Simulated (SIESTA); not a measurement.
# Refining one setting for Nb₅Si₃ (I4/mcm, 16 atoms in the cell)

```
CELL_PARAMETERS angstrom
     -3.28500     3.28500     5.94200
      3.28500    -3.28500     5.94200
      3.28500     3.28500    -5.94200
ATOMIC_POSITIONS crystal
  Si 0.25000 0.25000 0.00000
  Si 0.75000 0.75000 0.00000
  Nb 0.81600 0.31600 0.83200
  Nb 0.31600 0.48400 0.50000
  Nb 0.48400 0.98400 0.16800
  Nb 0.98400 0.81600 0.50000
  Nb 0.68400 0.51600 0.50000
  Nb 0.18400 0.68400 0.16800
  Nb 0.01600 0.18400 0.50000
  Nb 0.51600 0.01600 0.83200
  Nb 0.00000 0.00000 0.00000
  Nb 0.50000 0.50000 0.00000
  Si 0.87500 0.37500 0.25000
  Si 0.37500 0.12500 0.50000
  Si 0.12500 0.62500 0.75000
  Si 0.62500 0.87500 0.50000
```

Method: GGA PBEsol, numerical atomic orbitals DZP, PseudoDojo PBEsol standard norm-conserving potentials (rewritten from UPF to PSML) (SIESTA).

The starting cell comes from a database of published, mostly measured structures (it also holds non-ambient and calculated ones), without a prior relaxation at this level. Spin polarisation is off. Values carry the incompleteness of an atom-centred basis. In the base run, with a pressure of about -3 GPa the cell is away from its equilibrium volume at this level. In the base run, forces exceed 1 eV/Å.

Held fixed: XC.functional = GGA; XC.authors = PBEsol; potentials = PseudoDojo PBEsol standard; PAO.BasisSize = DZP; PAO.EnergyShift = 0.01 Ry; MeshCutoff = 350 Ry; OccupationFunction = MP; OccupationMPOrder = 0; ElectronicTemperature = 200 meV; MaxSCFIterations = 150; SCF.Mixer.Method = Pulay; SCF.Mixer.Weight = 0.1; SCF.Mixer.History = 6; SCF.DM.Tolerance = 1.0E-05.

ΔF is the free energy per atom less that of the last row (11 11 11).

```tsv
kgrid.MonkhorstPack	ΔF (meV/atom)	pressure (GPa)	largest force (eV/Å)	k-points	iterations
1 1 1	30.2	-2.64	1.174	1	18
2 2 2	-8.6	-3.45	1.162	8	16
3 3 3	1.46	-3.30	1.126	14	16
4 4 4	-3.7	-3.45	1.066	44	16
5 5 5	-0.93	-3.37	1.060	63	16
6 6 6	0.16	-3.35	1.062	132	16
7 7 7	0.07	-3.35	1.065	172	16
8 8 8	-0.04	-3.36	1.065	296	16
10 10 10	0.02	-3.35	1.067	560	16
11 11 11	0.00	-3.36	1.066	666	16
```

Pressure within 0.5 GPa of the last row: from kgrid.MonkhorstPack = 2 2 2 on; the one before it is off by 0.71 GPa. The value it settles on is -3.4 GPa at this level of theory and with the other settings as held.
